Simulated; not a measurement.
Subject: the surface energy of the Mg(0001) slab, the mean of its two faces. Reaction: 6 Mg (hcp) → cell A.

Cell A: a slab of Mg (hcp, P6₃/mmc) cut along (0001), 6 atoms, hexagonal cell of 3.19 Å (8.8 Å²), symmetry P-3m1 within 0.02 Å, 13.1 Å thick under 16 Å of vacuum, in-plane vectors held at the crystal's; planes from bottom to top: Mg × 6; all atoms within 0.5 Å of the crystal's sites, in a cell too small to show a reconstruction; spin state with PBE: run without spin, k-point mesh 16×16×1.
```xyz
6
Lattice="3.1950 0.0000 0.0000 -1.5975 2.7669 0.0000 0.0000 0.0000 29.0130" Properties=species:S:1:pos:R:3 pbc="T T T"
Mg     0.0000     1.8446     7.9798
Mg     1.5975     0.9223    10.6040
Mg     0.0000     1.8446    13.2113
Mg     1.5975     0.9223    15.8017
Mg     0.0000     1.8446    18.4090
Mg     1.5975     0.9223    21.0332
```

Reference: Mg (hcp, P6₃/mmc), 2 atoms in the cell, the relaxed perfect crystal repeated, atoms not moved again, k-point mesh 16×16×9 on the run's own vectors.

Computed with an electronic-structure code (plane waves, PAW), its PAW set soft_1, cutoff 420 eV, 500 eV for r2SCAN. The structures are at rest with PBE, within the held lattices; other levels are single points on them. Neutral cells; Fermi-Dirac smearing of at most 0.10 eV in the solids, energies taken to zero width. The lattices are those relaxed with PBE, so at other levels the solids can be strained, which adds to the spread. A dispersion term (D3(BJ), or D4 for r2SCAN) was computed beside these levels and is taken off wherever the name lacks it. Static lattices, no vibrational contributions. The structures are the rest points that the relaxations reached, not proven lowest. Values are for these cell sizes.

**Question.** What value does r2SCAN give?

**Answer.** 0.59 J/m², for 6 Mg (hcp) → cell A.

**Question.** What do the other levels give, and how wide is the spread?

**Answer.** 
| Level | value (J/m²) | less r2SCAN |
|---|---|---|
| PBE+D3(BJ) | 0.75 | 0.16 |

The levels shown span 0.16 J/m², from r2SCAN (0.59) to PBE+D3(BJ) (0.75).

The program is an electronic-structure code.
